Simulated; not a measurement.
## Computed paths: Al vacancy in Al2Cu (I4/mcm), neutral cell

System: Al vacancy in Al2Cu (I4/mcm) (neutral cell). Calculation: PBE, PAW (plane waves to 420 eV).

Settings: 48 host sites (2×1×2 conventional cells, only 6.06 Å along the second axis, so the vacancy lies close to its periodic images and the barriers may shift in a larger cell), the relaxed PBE lattice, a 2×3×2 k-point mesh shifted by half a step, smearing 0.10 eV, spin-restricted, no image-charge correction. No zero-point or tunnelling terms. Forms of the defect that were not tried may lie lower.

Barriers: single points on a 3×5×3 k-point mesh shifted by half a step at the bands' geometries.

```csv
Route,Start site over the lowest site run (eV),Hop (Å),Forward barrier (eV),Backward barrier (eV),Neighbours at the start,Neighbours at the saddle,Saddle order,"Forward, on the band's own sampling (eV)"
one Al atom jumps into the vacancy from a nearby Al site,0.00,2.56,0.42,0.42,"2 Al at 2.98, 2 Al at 3.07, 2 Al at 3.08, Al at 3.17, Al at 3.22, Al at 3.29, Al at 3.30; 4 Cu at 2.58 Å","2 Al at 2.84, 2 Al at 2.84, Al at 2.96, Al at 2.98; Cu at 3.21, 2 Cu at 3.23, 2 Cu at 3.25, Cu at 3.26, Cu at 3.27, Cu at 3.30 Å","not checked, on a symmetry element",0.38
one Al atom jumps into the vacancy from a nearby Al site,0.00,2.64,0.48,0.48,"Al at 2.75, Al at 2.95, 2 Al at 3.02, Al at 3.15, Al at 3.18, Al at 3.21, Al at 3.23, Al at 3.26, Al at 3.29; Cu at 2.57, Cu at 2.58, Cu at 2.62, Cu at 2.64 Å","2 Al at 2.80, 2 Al at 2.82; 2 Cu at 2.39 Å","not checked, on a symmetry element",0.46
```

Paths come from CI-NEB runs. Of the routes that converged and passed our checks, the lowest saddle point lies 0.42 eV above the lowest of the sites run (one Al atom jumps into the vacancy from a nearby Al site); other sites, such as split forms, and other routes may lie lower. A band can be held on a symmetry element, so unchecked saddle points there may be too high.

The whole set of runs took about 1.0 core-hours (a rough figure).
